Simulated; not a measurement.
wurtzite GaN, (10-10) cell, strained to GaN +2.0% (held in plane at the lattice of GaN strained by +2 %): strain +2.00 and +2.00 % in plane, -1.12 % along the normal after relaxing.

```
CELL_PARAMETERS angstrom
      3.28249     0.00000     0.00000
      0.00000     5.34860     0.00000
      0.00000     0.00000     5.51129
ATOMIC_POSITIONS crystal
  Ga 0.00000 0.00062 0.00067
  N  0.00000 0.37538 0.00297
  Ga 0.50000 0.50062 0.16599
  N  0.50000 0.87538 0.16370
  Ga 0.50000 0.00062 0.50067
  N  0.50000 0.37538 0.50297
  Ga 0.00000 0.50062 0.66599
  N  0.00000 0.87538 0.66370
```

Levels used, each named beside its values: PBE (plane waves to 420 eV, PAW); PBE with spin-orbit coupling (plane waves to 420 eV, PAW); HSE06 (plane waves to 420 eV, PAW); HSE06 with spin-orbit coupling (plane waves to 420 eV, PAW). Geometries and values that name no level are of the first. Values not marked SOC have no spin–orbit coupling; PBE gaps are too small against experiment. Its k-point mesh 9×6×6, Fermi–Dirac width 0.01 eV. HSE06 ran on meshes of its own (6×4×4, 5×3×3); its edges and gaps are taken over the mesh and over extra points off it, mostly where PBE has its edges.

All levels ran on one geometry.

```
level       mesh  gap (eV)  valence edge over the mean potential (eV)  conduction edge (eV)
---------  -----  --------  -----------------------------------------  --------------------
PBE        9×6×6      1.38                                       3.96                  5.34
HSE06      6×4×4         …                                          …                     …
PBE+SOC    9×6×6      1.38                                       3.96                  5.34
HSE06+SOC  5×3×3         …                                          …                     …
```

Question: Fill in the missing entries.

Answer: 
- HSE06, gap (eV): 2.58
- HSE06, valence edge over the mean potential (eV): 3.16
- HSE06, conduction edge (eV): 5.74
- HSE06+SOC, gap (eV): 2.58
- HSE06+SOC, valence edge over the mean potential (eV): 3.16
- HSE06+SOC, conduction edge (eV): 5.75
